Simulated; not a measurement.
Functionals compared on SiH3 on the 1x1 (110) surface of bcc W, one in a 2x2 cell, started at the site 'top W', in the program (plane waves, PAW). The structure was relaxed with PBE; the other rows are single points on it, each with its references at the same level. Cutoff 420 eV (500 eV for r2SCAN).

Set-up: 20 atoms, 6.6 Å thick at the start under the adsorbate (thin: gaps and levels are the slab's own); mesh 6x6x1; 0.1 eV smearing; dipole correction on; 8 atoms held, the rest relaxed; no symmetry held; spin-polarised, no spin-orbit, no U, no dispersion correction. The starting moment vanished. At the end it is bonded to 3 W. The relaxation gained 2.0 eV and moved an atom by 2.9 Å, so Si–H bonds may have broken: the adsorption energies belong to this end structure, not necessarily to whole SiH3. In PBE it is, or lies within 0.03 eV of, the lowest of the starts that converged. These notes are the PBE run's. r2SCAN: The program's check for a lower electronic state was not made. Adsorption energies are against SiH4(g) − ½ H2(g). A negative adsorption energy means that the adsorbate is more stable on the surface than in its reference.

```tsv
functional	adsorption energy (eV)	work function of the top face (eV)	change of the work function (eV)	magnetic moment of the cell (μB)	rough cost of the single point
PBE	-2.32	4.30	-0.52	0.00	–
RPBE	-1.94	4.23	-0.46	0.00	roughly 6 core-minutes
r2SCAN	-2.55	4.34	-0.55	0.00	about 15 core-minutes (a rough figure)
```

The program is a code for electronic structure.
